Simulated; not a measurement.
```
CELL_PARAMETERS angstrom
      3.59824     3.54038    -0.00046
     -3.51649     3.45864     0.00028
     -0.00105    -0.00030    10.33613
ATOMIC_POSITIONS crystal
  Hf 0.49903 0.00387 0.24570
  Si 0.49902 0.00387 0.75629
  Hf 0.99904 0.50392 0.25212
  Hf 0.99903 0.50383 0.75489
  Si 0.99908 0.00379 0.99580
  Hf 0.99907 0.00380 0.50639
  Hf 0.49907 0.50383 0.99720
  Hf 0.49906 0.50376 0.49997
  O  0.30484 0.68520 0.15604
  O  0.28212 0.82376 0.66635
  O  0.69340 0.32236 0.15602
  O  0.71581 0.18401 0.66632
  O  0.25658 0.76041 0.40437
  O  0.15552 0.75385 0.91561
  O  0.74150 0.24724 0.40436
  O  0.84259 0.25376 0.91560
  O  0.21598 0.18390 0.08573
  O  0.19327 0.32246 0.59604
  O  0.78230 0.82365 0.08577
  O  0.80470 0.68530 0.59607
  O  0.24150 0.24724 0.34771
  O  0.34257 0.25381 0.83648
  O  0.75658 0.76041 0.34773
  O  0.65551 0.75390 0.83649
```

The numbers are results of PBE (plane waves to 420 eV, PAW), not measurements. Scalar-relativistic, without spin–orbit coupling; PBE gaps are too small against experiment. Its k-point mesh 5×5×2, Fermi–Dirac width 0.01 eV.

Give the composition and order of this alloy cell, and its volume, bond lengths and gap.

A 24-atom cell of (Hf,Si)O2 started in the tetragonal zirconia type structure, site fractions Hf 0.750, Si 0.250, short-range order -0.11 among the nearest mixed sites (0 is random, a negative value favours unlike neighbours), space group P2/c at the end after a relaxation that started in P1. The repeated cell is one ordered arrangement, not a random alloy.
- volume per atom: 10.72 Å³
- Hf–O bonds (within 1.22 times the sum of covalent radii): 2.236 Å on average, from 2.031 to 2.590 (48)
- O–Si bonds (within 1.22 times the sum of covalent radii): 1.686 Å on average, from 1.679 to 1.692 (8)
- PBE gap over the mesh and listed points off it: 4.33 eV
